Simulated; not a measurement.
The (111) surface of fcc Ni, ferromagnetic in its 1x1 cell, outermost plane spacing 2.03 Å in the ideal cut

Computed with PBE (plane waves to 420 eV, PAW).

Set-up: 4 atoms, 6.1 Å thick at the start (thin: gaps and levels are the slab's own); mesh 17x17x1; 0.1 eV smearing; dipole correction on; all atoms relaxed; start symmetry kept, larger cells not searched; spin-polarised, no spin-orbit, no U.

```json
{
 "surface energy (mean of both faces)": "1.94 J/m²",
 "surface_energy_before_relaxation": "1.95 J/m²",
 "work_function_of_the_top_face": "5.07 eV",
 "energy_released_by_relaxation": "0.004 eV",
 "magnetic_moment_of_the_cell": "2.65 μB",
 "cost": "roughly 2.0 core-minutes"
}
```
